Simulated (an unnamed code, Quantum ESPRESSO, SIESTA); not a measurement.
# LaGa3Pd2 (P6/mmm, 6 atoms in the cell) computed with different codes at matched settings

Self-consistent single point.

```xyz
6
Lattice="5.4437 0.0000 0.0000 -2.7218 4.7144 0.0000 0.0000 0.0000 4.2902" Properties=species:S:1:pos:R:3 pbc="T T T"
La     0.0000     0.0000     0.0000
Ga     2.7218     0.0000     2.1451
Ga     1.3609     2.3572     2.1451
Ga    -1.3609     2.3572     2.1451
Pd     2.7218     1.5715     0.0000
Pd     0.0000     3.1429     0.0000
```

All programs got the same cell, k-point mesh and kind of occupations (in the unnamed code's words: kpoints.mp_grid.grid = 6 6 7; scf.occupations.method = gaussian; scf.occupations.width = 0.05 eV); potentials, basis and cutoffs are each program's usual ones.

| code | model | pressure (GPa) | k-points | cutoff |
|---|---|---|---|---|
| unnamed code | PBEsol, PAW files made with PBE | -2.69 | 28 | 420 eV |
| Quantum ESPRESSO | PBEsol, GBRV 1.5 ultrasoft (PBESOL) pseudopotentials | -2.70 | 28 | 50 Ry |
| SIESTA | GGA PBEsol, numerical atomic orbitals DZP, PseudoDojo PBEsol standard norm-conserving potentials (rewritten from UPF to PSML) | -2.77 | 132 | grid 300 Ry |

The pressures run from -2.69 GPa (unnamed code) to -2.77 GPa (SIESTA).

The starting cell comes from a database of computed structures (which also holds hypothetical and non-ambient phases and stackings), without a prior relaxation at this level. On the unnamed code's run: Spin polarisation is off.

**Question.** Why do the programs differ, and what cannot be compared?

**Answer.** Differences of this kind can come from the potentials, where these differ, and from what each basis and cutoff leave unconverged. The valence holds different numbers of electrons (unnamed code 86, Quantum ESPRESSO 100, SIESTA 86). The zero of total energies and Fermi levels follows the potentials and each program's conventions, so they are not compared here. SIESTA uses small atom-centred bases, whose incompleteness enters pressures, forces and empty levels differently from a plane-wave cutoff. The unnamed code's pressure is given at a fixed set of plane waves, as the other plane-wave codes print theirs; with its correction for the finite basis it is -2.65 GPa. The programs reduce the same mesh by symmetry to different extents, which changes the work and not the result.

Left out of this page: ABINIT (stopped by limits of time or memory); Elk and FLEUR (not drawn, or without a comparable value).

Keys are those of the unnamed code.
